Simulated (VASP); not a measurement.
**KF: band gap against strain**

KF (rock salt, Fm-3m, 19.909 Å³/atom and stress up to 0.02 GPa in the relaxed cell, cube axes along x, y and z) under a strain ε along a cube axis (axis z), the other axes held. PBE in VASP (plane waves, PAW), 600 eV, 10×10×10 Γ-centred mesh, Gaussian smearing 0.05 eV; ions are relaxed, or left where forces stay under 0.02 eV/Å, within the symmetry of each cell. Gaps are the smallest on the run's k-mesh, which can miss an edge that lies off it, without spin-orbit coupling; in all rows the valence edge lies at Γ and the conduction edge at Γ.

Here s stands for strain and Eg for gap.

```
strain (%)  gap (eV)
----------  --------
-3.00              ?
-1.50          6.009
-1.00          5.989
-0.50          5.969
0.00           5.948
```

Fit Eg of the 4 rows that show it with a straight line. Means: s -0.75000, Eg 5.9788. About the means, the sum of products is -0.050750 and the sum of squares of s is 1.2500; the slope is their ratio. Least squares gives Eg = 5.9483 - 0.04060·s. Residuals (row less fit): -0.0002, 0.0001, 0.0004, -0.0003; standard error 0.0004 (degrees of freedom: 2). Over these rows the gap moves by -4.06 ± 0.03 eV per unit strain.

### Question
Estimate the missing Eg (s = -3.00); what did the run itself give?

### Answer
Eg = 5.9483 - 0.04060 × (-3.0) = 6.0701 eV. The calculation gives 6.067 eV, 0.0031 eV below the prediction (2.6 % of the range of Eg in the table). The row lies outside the fitted rows, so this is an extrapolation. The scatter of the fitted rows lies at the last printed digit.

A polynomial of degree 2 through the 6 other runs of the series gives 6.067 there, so most of the miss is curvature that the fit leaves out. Rows are the converged runs of the series near zero and its far end, less any whose ions stayed unrelaxed beside relaxed ones; series whose fitted rows scatter by over a few per cent of the range, as at a crossing or softening among them, aren't shown in this form. Most that stay on the fit to the last digits aren't either.
